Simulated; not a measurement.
Seebeck coefficient (μV/K, mean over directions) of n-type HgI2 (P4_2/nmc) against carrier density, PBEsol+D3BJ with spin-orbit coupling, rigid bands run with an electronic-structure code. Computed gap 0.65 eV; densities at which minority carriers matter at this gap, or further valleys turn the trend, are left out. Conductivity mass 0.153 mₑ (harmonic mean over directions), N_c = 1.4e18 cm⁻³ at 300 K.

| electron density | 300 K | 500 K |
|---|---|---|
| 1e17 cm⁻³ | -443 | -514 |
| 1e18 cm⁻³ | ? | -319 |
| 3e18 cm⁻³ | -167 | -230 |
| 1e19 cm⁻³ | ? | -144 |
| 3e19 cm⁻³ | -52 | -85 |
| 1e20 cm⁻³ | -28 | -49 |

Complete the blanks.


- 1e18 cm⁻³, 300 K: -250
- 1e19 cm⁻³, 300 K: -94

Rigid bands with a gap fixed in temperature, one relaxation time for all states, no polarons or phonon drag, and whether or not such doping can be reached. Geometry: cell and atoms relaxed with PBEsol+D3(BJ).

Formula and space group known from diffraction (Crystallography Open Database), not checked to be the room-temperature form: HgI2 (P4_2/nmc). PBEsol with a dispersion correction tends to overbind, so the cell can be several per cent short, in bad cases over ten, which usually narrows a gap: HgI2 (P4_2/nmc).
